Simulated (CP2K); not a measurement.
Band structure of FeAl (P1, 2 atoms in the cell).

```xyz
2
Lattice="2.9100 0.0000 0.0000 0.0000 2.9100 0.0000 0.0000 0.0000 2.9100" Properties=species:S:1:pos:R:3 pbc="T T T"
Al     1.4655     1.4481     1.4612
Fe    -0.0105     0.0069    -0.0062
```

Computed with PBE, GPW, DZVP-MOLOPT-SR-GTH basis, GTH-PBE potentials (GTH_POTENTIALS) run with CP2K.

Settings: CUTOFF = 600 Ry; REL_CUTOFF = 40 Ry; SMEAR/METHOD = FERMI_DIRAC; ELECTRONIC_TEMPERATURE = 1160.45 K; KPOINTS/SCHEME = MONKHORST-PACK 10 10 10; GAMMA_CENTERED = T; XC_FUNCTIONAL = PBE; Al/BASIS_SET = DZVP-MOLOPT-SR-GTH-q3; Al/POTENTIAL = GTH-PBE-q3; Fe/BASIS_SET = DZVP-MOLOPT-SR-GTH-q16; Fe/POTENTIAL = GTH-PBE-q16; METHOD = GPW; EPS_DEFAULT = 1e-11; EXTRAPOLATION = USE_GUESS.

The starting cell has typed, rounded lattice constants, without a prior relaxation at this level. Its atoms were displaced at random from the sites of space group no. 221. Spin polarisation is off. Values carry the incompleteness of an atom-centred basis.

Levels in eV from the Fermi level, bands 6 to 11:
| point | 6 | 7 | 8 | 9 | 10 | 11 |
|---|---|---|---|---|---|---|
| Γ | -2.13 | -2.13 | 0.11 | 0.12 | 0.12 | 6.26 |
| X | -5.84 | -1.46 | -0.83 | -0.83 | 0.24 | 1.18 |
| M | -2.24 | -2.07 | -2.06 | -0.60 | -0.60 | 0.79 |
| R | -3.23 | -3.23 | 0.83 | 0.83 | 3.07 | 3.07 |

Bands cross the Fermi level along this path, so the cell is metallic at this level.

Higher empty bands are left out: an atom-centred basis made for the valence describes them poorly.
